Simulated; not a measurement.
Consider this model of liquid or glassy (it is in mid-quench) W24O72. The frame is taken from the quench, at a set temperature of 1522 K (mean kinetic temperature of the ramp that ends there 1615 K), run with the CHGNet potential and a short-range wall. O atoms were pushed apart under 1.9 Å during the dynamics, to hinder bonds among them. The volume is set by the preparation, not predicted. It is a model cell: composition and starting density were chosen by hand, and all elements were melted together. The stretch lasted under a few ps.

```yaml
crystal:
  lattice:
    - [11.26804, 0.00000, 0.00000]
    - [0.00000, 11.26804, 0.00000]
    - [0.00000, 0.00000, 11.26804]
  atoms:
    - { symbol: W, position: [0.91601, 0.48661, 0.77263] }
    - { symbol: W, position: [0.42091, 0.45002, 0.05117] }
    - { symbol: W, position: [0.02661, 0.87057, 0.19933] }
    - { symbol: W, position: [0.34371, 0.58623, 0.51501] }
    - { symbol: W, position: [0.80526, 0.96467, 0.71572] }
    - { symbol: W, position: [0.94416, 0.17724, 0.09348] }
    - { symbol: W, position: [0.61979, 0.12177, 0.23844] }
    - { symbol: W, position: [0.29803, 0.03349, 0.27835] }
    - { symbol: W, position: [0.69699, 0.81184, 0.07740] }
    - { symbol: W, position: [0.81491, 0.51043, 0.32635] }
    - { symbol: W, position: [0.44068, 0.71614, 0.22833] }
    - { symbol: W, position: [0.74983, 0.36687, 0.61310] }
    - { symbol: W, position: [0.39852, 0.12437, 0.97358] }
    - { symbol: W, position: [0.44188, 0.81753, 0.87846] }
    - { symbol: W, position: [0.32438, 0.31242, 0.55852] }
    - { symbol: W, position: [0.19586, 0.64377, 0.03710] }
    - { symbol: W, position: [0.06108, 0.79249, 0.76854] }
    - { symbol: W, position: [0.85491, 0.07764, 0.44689] }
    - { symbol: W, position: [0.55290, 0.12450, 0.68417] }
    - { symbol: W, position: [0.57773, 0.68622, 0.65923] }
    - { symbol: W, position: [0.08167, 0.09440, 0.82883] }
    - { symbol: W, position: [0.75446, 0.46859, 0.05450] }
    - { symbol: W, position: [0.10035, 0.30855, 0.34283] }
    - { symbol: W, position: [0.32688, 0.92533, 0.60601] }
    - { symbol: O, position: [0.87959, 0.84624, 0.12787] }
    - { symbol: O, position: [0.23624, 0.18203, 0.31530] }
    - { symbol: O, position: [0.55285, 0.71242, 0.50991] }
    - { symbol: O, position: [0.10601, 0.15624, 0.69035] }
    - { symbol: O, position: [0.52457, 0.67719, 0.85831] }
    - { symbol: O, position: [0.58067, 0.27358, 0.23799] }
    - { symbol: O, position: [0.09192, 0.91373, 0.88243] }
    - { symbol: O, position: [0.15023, 0.96315, 0.28439] }
    - { symbol: O, position: [0.35543, 0.86008, 0.23087] }
    - { symbol: O, position: [0.68964, 0.57182, 0.67242] }
    - { symbol: O, position: [0.02985, 0.27417, 0.18071] }
    - { symbol: O, position: [0.81849, 0.23786, 0.54977] }
    - { symbol: O, position: [0.04489, 0.39958, 0.77583] }
    - { symbol: O, position: [0.59251, 0.42994, 0.00773] }
    - { symbol: O, position: [0.36658, 0.38245, 0.18256] }
    - { symbol: O, position: [0.53480, 0.15293, 0.07171] }
    - { symbol: O, position: [0.47683, 0.04089, 0.29582] }
    - { symbol: O, position: [0.31415, 0.75715, 0.94536] }
    - { symbol: O, position: [0.09651, 0.69726, 0.89905] }
    - { symbol: O, position: [0.74653, 0.88867, 0.94289] }
    - { symbol: O, position: [0.15430, 0.82615, 0.63973] }
    - { symbol: O, position: [0.29341, 0.73997, 0.51488] }
    - { symbol: O, position: [0.42904, 0.42177, 0.49843] }
    - { symbol: O, position: [0.73586, 0.65557, 0.04467] }
    - { symbol: O, position: [0.68184, 0.47698, 0.22350] }
    - { symbol: O, position: [0.59234, 0.29207, 0.63972] }
    - { symbol: O, position: [0.67279, 0.82698, 0.69677] }
    - { symbol: O, position: [0.33278, 0.34240, 0.71701] }
    - { symbol: O, position: [0.19261, 0.42950, 0.33428] }
    - { symbol: O, position: [0.49125, 0.59872, 0.11665] }
    - { symbol: O, position: [0.22052, 0.50714, 0.58704] }
    - { symbol: O, position: [0.88091, 0.54034, 0.15682] }
    - { symbol: O, position: [0.08092, 0.56712, 0.12243] }
    - { symbol: O, position: [0.77676, 0.36134, 0.78603] }
    - { symbol: O, position: [0.28061, 0.99512, 0.45285] }
    - { symbol: O, position: [0.04164, 0.19470, 0.96163] }
    - { symbol: O, position: [0.37300, 0.28792, 0.96531] }
    - { symbol: O, position: [0.65168, 0.97981, 0.15357] }
    - { symbol: O, position: [0.13109, 0.81013, 0.08314] }
    - { symbol: O, position: [0.04443, 0.77831, 0.31768] }
    - { symbol: O, position: [0.41972, 0.60989, 0.34835] }
    - { symbol: O, position: [0.48856, 0.16782, 0.81767] }
    - { symbol: O, position: [0.70028, 0.03908, 0.57811] }
    - { symbol: O, position: [0.92006, 0.99331, 0.56189] }
    - { symbol: O, position: [0.89666, 0.83236, 0.74560] }
    - { symbol: O, position: [0.53967, 0.82319, 0.01475] }
    - { symbol: O, position: [0.49234, 0.98288, 0.61418] }
    - { symbol: O, position: [0.24017, 0.09739, 0.92983] }
    - { symbol: O, position: [0.44107, 0.19194, 0.54075] }
    - { symbol: O, position: [0.28418, 0.65718, 0.18558] }
    - { symbol: O, position: [0.70458, 0.12550, 0.37663] }
    - { symbol: O, position: [0.68488, 0.06844, 0.77711] }
    - { symbol: O, position: [0.60759, 0.75379, 0.20959] }
    - { symbol: O, position: [0.37994, 0.81129, 0.72497] }
    - { symbol: O, position: [0.99886, 0.63712, 0.73455] }
    - { symbol: O, position: [0.16619, 0.28065, 0.48902] }
    - { symbol: O, position: [0.83134, 0.34023, 0.02875] }
    - { symbol: O, position: [0.45374, 0.98555, 0.89056] }
    - { symbol: O, position: [0.01248, 0.03605, 0.12466] }
    - { symbol: O, position: [0.71525, 0.43818, 0.46087] }
    - { symbol: O, position: [0.32390, 0.05869, 0.12302] }
    - { symbol: O, position: [0.91549, 0.06533, 0.80275] }
    - { symbol: O, position: [0.88430, 0.97143, 0.33407] }
    - { symbol: O, position: [0.99160, 0.18554, 0.39283] }
    - { symbol: O, position: [0.29478, 0.51692, 0.95580] }
    - { symbol: O, position: [0.95119, 0.41306, 0.36002] }
    - { symbol: O, position: [0.83707, 0.64922, 0.37514] }
    - { symbol: O, position: [0.26617, 0.03789, 0.69452] }
    - { symbol: O, position: [0.42921, 0.58496, 0.66824] }
    - { symbol: O, position: [0.88174, 0.48035, 0.61464] }
    - { symbol: O, position: [0.80260, 0.15597, 0.15308] }
    - { symbol: O, position: [0.86995, 0.52139, 0.93179] }
```

Level of theory: PBE, scalar-relativistic without spin-orbit coupling (plane waves to 420 eV, PAW). Sampling: the zone centre alone; Fermi-Dirac width 0.1 eV; no spin polarisation.

**Question.** What static pressure (without the ions' kinetic part) does the frame have on this sampling and cutoff?

**Answer.** -6.25 GPa

**Question.** What forces act on the atoms?

**Answer.** 
| atom | Fx | Fy | Fz |
|---|---|---|---|
| W1 | 3.28 | 0.08 | 2.82 |
| W2 | 0.11 | -1.78 | 1.39 |
| W3 | -0.12 | -1.44 | -1.49 |
| W4 | -0.81 | -0.14 | 3.79 |
| W5 | -3.66 | 1.11 | -1.63 |
| W6 | 0.33 | -0.70 | 0.69 |
| W7 | -3.05 | -0.63 | -1.53 |
| W8 | -0.40 | 0.14 | 1.34 |
| W9 | 3.43 | 2.55 | -2.64 |
| W10 | 0.93 | -2.97 | -1.90 |
| W11 | -0.19 | 0.05 | 0.12 |
| W12 | -1.35 | -0.80 | -1.91 |
| W13 | 1.65 | 2.23 | 2.77 |
| W14 | 1.08 | -2.63 | 3.28 |
| W15 | 2.17 | 0.37 | 3.94 |
| W16 | -4.46 | -0.52 | 3.78 |
| W17 | -0.66 | -2.50 | 0.42 |
| W18 | 0.47 | 2.21 | -3.90 |
| W19 | 2.27 | 2.18 | -3.20 |
| W20 | 2.33 | -1.18 | 2.57 |
| W21 | 2.14 | -0.39 | 2.35 |
| W22 | 0.29 | 4.41 | 2.18 |
| W23 | -1.16 | 0.51 | 0.02 |
| W24 | -2.19 | 1.51 | -2.39 |
| O25 | -0.39 | -0.84 | 1.01 |
| O26 | 0.22 | -0.46 | -1.60 |
| O27 | -0.05 | 0.06 | -0.17 |
| O28 | -1.19 | 0.09 | 2.01 |
| O29 | 0.17 | 1.28 | -2.54 |
| O30 | 0.53 | -1.11 | 0.27 |
| O31 | -0.71 | 2.00 | -2.94 |
| O32 | 0.72 | 1.05 | -1.00 |
| O33 | 1.93 | -1.80 | 0.79 |
| O34 | -2.08 | 1.09 | -0.30 |
| O35 | 0.94 | 0.81 | 0.89 |
| O36 | 0.00 | 1.14 | 1.28 |
| O37 | -2.02 | 0.97 | 0.56 |
| O38 | -0.64 | 0.02 | 0.29 |
| O39 | 1.36 | 2.21 | -3.05 |
| O40 | -2.44 | -1.72 | -1.98 |
| O41 | 0.17 | 1.91 | 0.30 |
| O42 | 0.06 | 0.65 | 0.43 |
| O43 | 1.87 | -0.66 | 0.92 |
| O44 | -0.41 | -0.77 | 0.30 |
| O45 | -0.63 | 0.84 | 2.22 |
| O46 | 1.61 | -0.95 | -0.03 |
| O47 | -1.50 | 0.48 | -0.51 |
| O48 | -1.37 | 1.18 | -0.24 |
| O49 | 1.35 | 0.13 | -0.69 |
| O50 | 2.31 | -1.25 | 0.78 |
| O51 | 0.11 | 0.13 | 0.01 |
| O52 | -0.74 | -1.41 | -4.49 |
| O53 | 0.22 | 1.16 | -0.81 |
| O54 | -1.99 | -1.44 | -1.15 |
| O55 | 2.30 | 1.17 | -2.79 |
| O56 | -2.17 | -1.82 | 1.91 |
| O57 | 4.08 | 1.79 | -3.34 |
| O58 | 1.26 | 1.18 | -2.75 |
| O59 | 2.43 | -1.91 | 3.51 |
| O60 | -0.28 | 0.02 | -3.75 |
| O61 | 0.67 | 0.54 | 0.74 |
| O62 | 1.24 | -1.10 | 0.08 |
| O63 | -0.74 | -0.38 | 1.58 |
| O64 | -0.71 | -1.01 | 0.18 |
| O65 | 0.11 | 0.81 | 1.02 |
| O66 | -0.81 | 0.54 | -0.62 |
| O67 | 2.73 | -0.58 | 0.13 |
| O68 | -0.36 | -1.66 | 4.21 |
| O69 | 1.30 | 0.41 | 0.09 |
| O70 | -0.43 | 0.00 | 0.33 |
| O71 | -2.11 | -0.05 | 0.58 |
| O72 | -1.64 | -0.01 | -2.53 |
| O73 | -2.54 | 0.37 | 1.21 |
| O74 | -0.51 | -0.25 | -3.22 |
| O75 | 1.41 | -0.33 | 0.81 |
| O76 | -0.28 | -0.17 | 1.03 |
| O77 | -2.48 | -0.01 | 2.56 |
| O78 | 0.27 | 0.76 | -2.15 |
| O79 | -0.80 | -0.18 | -0.73 |
| O80 | 1.63 | 0.04 | 3.05 |
| O81 | 0.70 | -3.27 | 0.53 |
| O82 | -0.63 | -1.03 | 0.15 |
| O83 | -0.68 | 1.59 | -0.29 |
| O84 | 0.84 | -0.10 | 0.56 |
| O85 | 0.65 | 0.95 | -1.76 |
| O86 | -0.22 | -1.08 | -0.89 |
| O87 | -0.04 | 1.27 | 1.19 |
| O88 | -3.36 | -2.91 | 1.29 |
| O89 | 0.54 | 0.63 | 2.29 |
| O90 | 0.16 | 0.18 | -0.30 |
| O91 | -0.27 | 1.37 | 0.66 |
| O92 | 1.39 | -2.41 | -0.77 |
| O93 | -0.01 | 1.25 | -2.48 |
| O94 | -0.76 | -1.22 | -1.38 |
| O95 | -1.45 | -0.06 | 0.72 |
| O96 | -0.27 | 0.22 | -2.10 |
(forces in eV/Å)
